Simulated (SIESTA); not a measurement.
## Convergence study of the k-point mesh for Cd (P-3m1, 2 atoms in the cell)

```
CELL_PARAMETERS angstrom
      1.48553    -2.57301     0.00000
      1.48553     2.57301     0.00000
      0.00000     0.00000     5.60314
ATOMIC_POSITIONS crystal
  Cd 0.33333 0.66667 0.25892
  Cd 0.66667 0.33333 0.75000
```

Method: SIESTA 5.4.2 with GGA PBE, numerical atomic orbitals DZP, PseudoDojo PBE standard norm-conserving potentials (rewritten from UPF to PSML).

Base settings: XC.functional = GGA; XC.authors = PBE; potentials = PseudoDojo PBE standard; PAO.BasisSize = DZP; PAO.EnergyShift = 0.01 Ry; MeshCutoff = 350 Ry; kgrid.MonkhorstPack = 11 11 5; OccupationFunction = MP; OccupationMPOrder = 0; ElectronicTemperature = 1160.45 K.

The second cell is the first with its lattice scaled by 0.98.

Only quantities that move along the ladder and can be compared are tabulated.

Core times come from one kind of shared machine, to one figure; runs under 30 s give none.

The starting cell has typed, rounded lattice constants, without a prior relaxation at this level. Its lattice was rescaled by up to half a per cent. One atom was moved a little off its site on purpose. Values carry the incompleteness of an atom-centred basis. In the base run, with a pressure of about -4 GPa the cell is away from its equilibrium volume at this level.

```tsv
kgrid.MonkhorstPack	free energy less the last step's (meV/atom)	energy of the compressed cell less the first (meV/atom)	pressure (GPa)	largest difference of a force vector from the last step's (eV/Å)	core time / last (rough)
2 2 1	753.28	4.71	-2.44	0.158	–
3 3 1	969.32	103.10	9.97	0.053	–
3 3 2	288.42	30.56	0.80	0.057	–
5 5 2	91.43	-6.87	-3.74	0.082	–
6 6 3	4.87	-13.93	-4.46	0.049	–
7 7 4	-27.91	-15.21	-4.63	0.012	–
9 9 4	19.10	-12.91	-4.30	0.013	–
11 11 5	11.51	-12.78	-4.30	0.001	–
12 12 6	0.61	-13.41	-4.38	0.009	–
15 15 7	-3.77	-14.31	-4.51	0.003	–
18 18 9	-2.23	-14.12	-4.47	0.002	0.2
22 22 11	-0.14	-13.39	-4.39	0.001	0.2
27 27 13	-0.83	-13.80	-4.43	0.002	0.4
30 30 14	-0.40	-13.75	-4.43	0.000	0.5
38 38 18	0.00	-13.65	-4.41	0.000	1
```

Coarsest kgrid.MonkhorstPack that holds the energy of the compressed cell less the first within 1 meV/atom of the last step, with all finer ones: 9 9 4; the step before is off by 1.6 meV/atom.

Coarsest kgrid.MonkhorstPack that holds the free energy within 2 meV/atom of the last step, with all finer ones: 22 22 11, at about 0.2 of the last step's time; the step before is off by 2.2 meV/atom.

Coarsest kgrid.MonkhorstPack that holds the pressure within 1 GPa of the last step, with all finer ones: 5 5 2; the step before is off by 5.2 GPa.

The energy difference between the two cells stays within 1 meV/atom of the last step's from 9 9 4 on, the total only from 22 22 11 on: much of the error is common to both cells and cancels.
